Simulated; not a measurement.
A stack in vacuum: Y-slab (1×1) on GaS (1×1), started at antiparallel, shifted by (1/3,2/3) (facing atoms over hollows or bridges; layers strained to one cell); the local minimum reached from a spacing of 2.9 Å, and another start can end elsewhere.

Computed with PBE+D3(BJ) (plane waves to 420 eV, PAW). Scalar-relativistic, without spin–orbit coupling. Its k-point mesh 15×15×1, Fermi–Dirac width 0.05 eV. A dipole correction is on.

### Question
Predict its spacing, binding and band alignment.

### Answer
- gap between facing atomic planes = 2.02 Å
- step of the vacuum level across the stack (top less bottom) = -1.13 eV
- in-plane strain of Y-slab against the same thin slab relaxed alone = +1.3 %
- interaction energy of the frozen layers (without the cost of distorting them, so not the full binding energy) = -138.3 meV/Å²
- interaction energy without the D3 term at this geometry = -101.6 meV/Å²
- work functions of the lower and upper faces = 4.39 and 3.27 eV
- estimate of the barrier from a rigid shift of the sheet's edges = withheld, since binding this strong or this close can mix the sheet's bands with the metal's
- work function of the free Y-slab face = 3.30 eV
- electron barrier by the Schottky–Mott rule, from the layers frozen as in the stack = -1.44 eV (the metal has pulled the facing S layer away from its Ga, which gives the frozen GaS a dipole of its own, so this isn't the value for undistorted GaS)
